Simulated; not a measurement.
The reference is ZrS2 in the CdI2 type structure (space group P-3m1, No. 164; a = 3.6348 Å, c = 5.7197 Å; layered, stacked along the Cartesian z axis).

It is then changed as follows: cell and atoms relaxed at a pressure of 9 GPa.

Levels (PAW): PBE-D3(BJ) (420 eV, no spin-orbit coupling); r2SCAN (500 eV, no spin-orbit coupling).

The geometry is relaxed with PBE-D3(BJ).

| Quantity | Result |
|---|---|
| PBE-D3(BJ) band gap | zero |
| PBE-D3(BJ) gap character | absent |

Q: What does r2SCAN give at this geometry for the band gap, gap character and hole mass?

A: The band gap changes from zero to 0.12 eV; the gap character changes from absent to indirect, Γ → L; the hole mass amounts to 0.15 mₑ along c, 0.67 mₑ across (at Γ).

Single points use the geometry relaxed with PBE-D3(BJ). Their cutoffs differ, which shifts pressures a little. A case with no gap was solved on a k-mesh chosen for an insulator, which is coarse for it. Load acts through the strain it causes; cell and atoms are relaxed under it. Masses are band curvatures over ±0.01 Å⁻¹ around the edge. Whether these cells are dynamically stable was not tested. Competing high-pressure phases were not computed. The final runs are not spin-polarised. A zero or small gap of ZrS2 under pressure 9 GPa can be the functional's error rather than a property of the material.
